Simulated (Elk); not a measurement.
# Short convergence ladders for CdTe (R3m, 2 atoms in the cell)

```xyz
2
Lattice="0.0000 3.2497 3.2497 3.2497 0.0000 3.2497 3.2497 3.2497 0.0000" Properties=species:S:1:pos:R:3 pbc="T T T"
Cd     0.0289     0.0289     0.0289
Te     1.6249     1.6249     1.6249
```

Base method: PBE, all-electron FP-LAPW, Elk's shipped species files, APW+lo basis with extra local orbitals run with Elk.

Base settings: xctype = 20; rgkmax = 7.5; swidth = 0.00183747 Ha; ngridk = 3 3 3; tforce = true; gmaxvr = 18 1/bohr; lmaxapw = 10; lmaxo = 8; nxlo = 2; lorbcnd = true.

Core times come from one kind of shared machine, to one figure; runs under 30 s give none.

**The k-point mesh**

The second cell is the first with its lattice scaled by 0.98.

Only quantities that move along the ladder and can be compared are tabulated.

```csv
ngridk,free energy less the last step's (meV/atom),energy of the compressed cell less the first (meV/atom),core time / last (rough)
2 2 2,626.69,93.51,0.2
3 3 3,119.89,50.34,0.3
4 4 4,32.46,39.89,0.3
6 6 6,0.00,44.54,1
```

Coarsest ngridk that holds the free energy within 5 meV/atom: not settled: the last two steps still differ by 32 meV/atom, over half the tolerance, so the ladder does not show it.

Coarsest ngridk that holds the energy of the compressed cell less the first within 2 meV/atom: not settled: the last two steps still differ by 4.7 meV/atom, over half the tolerance, so the ladder does not show it.

**The width of Fermi-Dirac smearing**

The mesh stays at the base's, so the ladder's end is converged at best in this setting alone.

Only quantities that move along the ladder and can be compared are tabulated.

| swidth | free energy less the last step's (meV/atom) |
|---|---|
| 0.0367493 Ha | -509.97 |
| 0.0183747 Ha | -69.54 |
| 0.00734986 Ha | -4.49 |
| 0.000734986 Ha | 0.00 |

Widest swidth that holds the free energy within 5 meV/atom: not settled: the last two steps still differ by 4.5 meV/atom, over half the tolerance, so the ladder does not show it.

On the base run: the starting cell has typed, rounded lattice constants, without a prior relaxation at this level. Its lattice was rescaled by up to half a per cent. One atom was moved a little off its site on purpose. Values depend on the basis (sphere radii, cutoffs, local orbitals), which need not be converged.
